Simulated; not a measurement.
Consider the following.

```yaml
crystal:
  lattice:
    - [3.81848, 0.00000, 0.00000]
    - [0.00000, 3.81848, 0.00000]
    - [0.00000, 0.00000, 4.56119]
  atoms:
    - { symbol: Ti, position: [0.50000, 0.50000, 0.47784] }
    - { symbol: Pb, position: [0.00000, 0.00000, 0.02663] }
    - { symbol: O, position: [0.50000, 0.50000, 0.85945] }
    - { symbol: O, position: [0.50000, 0.00000, 0.37104] }
    - { symbol: O, position: [0.00000, 0.50000, 0.37104] }
```

No spin polarisation.

Level of theory: Kohn–Sham DFT with the r2SCAN functional, run with PAW and 500 eV plane waves, no spin-orbit coupling. Settings: 9×9×8 k-points, 0.05 eV Fermi–Dirac smearing.

### Question
What is the computed smallest direct gap?

### Answer
3.29 eV.

### Question
Estimate the gap character.

### Answer
Indirect, X → Z.

### Question
Estimate the mean in-plane stress (compression positive).

### Answer
+0.9 GPa.

Spin-orbit coupling, missing from the scalar runs, can matter with Pb. The cells carry an imposed strain or load. No phonon test of stability was made. The final runs are not spin-polarised. The cell was made from PbTiO3 (space group P4mm, No. 99) by this change: biaxial strain −0.61 %, plane normal [001], relaxed out of plane.
